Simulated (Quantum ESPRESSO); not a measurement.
# A self-consistent single point of Ba (Im-3m, 1 atom in the cell) with Quantum ESPRESSO

Method: PBE, PSlibrary ultrasoft (PBE) pseudopotentials (plane waves; Quantum ESPRESSO 7.5).

Input:

```fortran
&control
  calculation = 'scf'
  prefix = 'run'
  outdir = './tmp/'
  pseudo_dir = './'
  tprnfor = .true.
  tstress = .true.
/
&system
  ibrav = 3
  A = 4.9949000000
  nat = 1
  ntyp = 1
  ecutwfc = 45
  ecutrho = 270
  occupations = 'smearing'
  smearing = 'gaussian'
  degauss = 0.0073499
/
&electrons
  conv_thr = 1.0e-11
  mixing_beta = 0.7
/
ATOMIC_SPECIES
Ba   137.3270  Ba.pbe-spn-rrkjus_psl.1.0.0.UPF
ATOMIC_POSITIONS crystal
Ba    0.0000000000    0.0000000000    0.0000000000
K_POINTS automatic
9 9 9  0 0 0
```

Output (repeated stretches shortened):

```
     file Ba.pbe-spn-rrkjus_psl.1.0.0.UPF: wavefunction(s)  5S 6S renormalized
     G-vector sticks info
     --------------------
     sticks:   dense  smooth     PW     G-vecs:    dense   smooth      PW
     Sum        1351     909    265                31389    17309    2779

     bravais-lattice index     =            3
     lattice parameter (alat)  =       9.4390  a.u.
     unit-cell volume          =     420.4816 (a.u.)^3
     number of atoms/cell      =            1
     number of atomic types    =            1
     number of electrons       =        10.00
     number of Kohn-Sham states=            9
     kinetic-energy cutoff     =      45.0000  Ry
     charge density cutoff     =     270.0000  Ry
     scf convergence threshold =      1.0E-11
     mixing beta               =       0.7000
     number of iterations used =            8  plain     mixing
     Exchange-correlation= PBE
                           (   1   4   3   4   0   0   0)

     crystal axes: (cart. coord. in units of alat)
               a(1) = (   0.500000   0.500000   0.500000 )
               a(2) = (  -0.500000   0.500000   0.500000 )
               a(3) = (  -0.500000  -0.500000   0.500000 )

     reciprocal axes: (cart. coord. in units 2 pi/alat)
               b(1) = (  1.000000  0.000000  1.000000 )
               b(2) = ( -1.000000  1.000000  0.000000 )
               b(3) = (  0.000000 -1.000000  1.000000 )

     ./Ba.pbe-spn-rrkjus_psl.1.0.0.UPF
     Pseudo is Ultrasoft + core correction, Zval = 10.0
     Using radial grid of 1251 points,  7 beta functions with:
     Q(r) pseudized with 0 coefficients

     atomic species   valence    mass     pseudopotential
     Ba               10.00   137.32700     Ba( 1.00)

     48 Sym. Ops., with inversion, found

   Cartesian axes

     site n.     atom                  positions (alat units)
         1        Ba     tau(   1) = (   0.0000000   0.0000000   0.0000000  )

     number of k points=    35  Gaussian smearing, width (Ry)=  0.0073
                       cart. coord. in units 2pi/alat
        k(    1) = (   0.0000000   0.0000000   0.0000000), wk =   0.0027435
        k(    2) = (   0.0000000  -0.1111111   0.1111111), wk =   0.0329218
        k(    3) = (   0.0000000  -0.2222222   0.2222222), wk =   0.0329218
   [... 32 lines left out ...]

     Dense  grid:    31389 G-vectors     FFT dimensions: (  45,  45,  45)

     Smooth grid:    17309 G-vectors     FFT dimensions: (  36,  36,  36)

     Initial potential from superposition of free atoms

     starting charge       9.9834, renormalised to      10.0000

     Self-consistent Calculation

     iteration #  1     ecut=    45.00 Ry     beta= 0.70
     Davidson diagonalization with overlap
     ethr =  1.00E-02,  avg # of iterations =  7.1

     Threshold (ethr) on eigenvalues was too large:
     Diagonalizing with lowered threshold

     Davidson diagonalization with overlap
     ethr =  7.96E-06,  avg # of iterations =  8.5

     total energy              =     -62.74284783 Ry
     estimated scf accuracy    <       0.00080127 Ry

     iteration #  2     ecut=    45.00 Ry     beta= 0.70
     Davidson diagonalization with overlap
     ethr =  8.01E-06,  avg # of iterations =  1.1

     total energy              =     -62.74295323 Ry
     estimated scf accuracy    <       0.00008789 Ry

     iteration #  3     ecut=    45.00 Ry     beta= 0.70
     Davidson diagonalization with overlap
     ethr =  8.79E-07,  avg # of iterations =  2.3

     total energy              =     -62.74296306 Ry
     estimated scf accuracy    <       0.00000127 Ry

   [... 2 blocks of this kind left out ...]

     iteration #  6     ecut=    45.00 Ry     beta= 0.70
     Davidson diagonalization with overlap
     ethr =  3.73E-11,  avg # of iterations =  2.1

     total energy              =     -62.74296383 Ry
     estimated scf accuracy    <          2.3E-10 Ry

     iteration #  7     ecut=    45.00 Ry     beta= 0.70
     Davidson diagonalization with overlap
     ethr =  2.26E-12,  avg # of iterations =  3.6

     End of self-consistent calculation

          k = 0.0000 0.0000 0.0000 (  2123 PWs)   bands (ev):

   -22.9274  -7.8694  -7.8694  -7.8694   3.1865   7.7847   7.7847   7.7847
     9.2003

          k = 0.0000-0.1111 0.1111 (  2139 PWs)   bands (ev):

   -22.9221  -7.9290  -7.8877  -7.8698   3.4169   7.5978   7.6643   8.0194
     8.9361

   [... 33 blocks of this kind left out ...]

     the Fermi energy is     5.9541 ev

!    total energy              =     -62.74296383 Ry
     estimated scf accuracy    <          7.8E-12 Ry
     smearing contrib. (-TS)   =      -0.00051542 Ry
     internal energy E=F+TS    =     -62.74244841 Ry

     The total energy is F=E-TS. E is the sum of the following terms:
     one-electron contribution =     -12.62425838 Ry
     hartree contribution      =       8.59907938 Ry
     xc contribution           =     -20.16195486 Ry
     ewald contribution        =     -38.55531455 Ry

     convergence has been achieved in   7 iterations

     Forces acting on atoms (cartesian axes, Ry/au):

     atom    1 type  1   force =     0.00000000    0.00000000    0.00000000

     Total force =     0.000000     Total SCF correction =     0.000000

          total   stress  (Ry/bohr**3)                   (kbar)     P=        1.84
   0.00001250   0.00000000  -0.00000000            1.84        0.00       -0.00
   0.00000000   0.00001250   0.00000000            0.00        1.84        0.00
  -0.00000000   0.00000000   0.00001250           -0.00        0.00        1.84

   JOB DONE.
```

The run converged in 7 iterations.

The starting cell has typed, rounded lattice constants, without a prior relaxation at this level. Its lattice was rescaled by up to half a per cent.
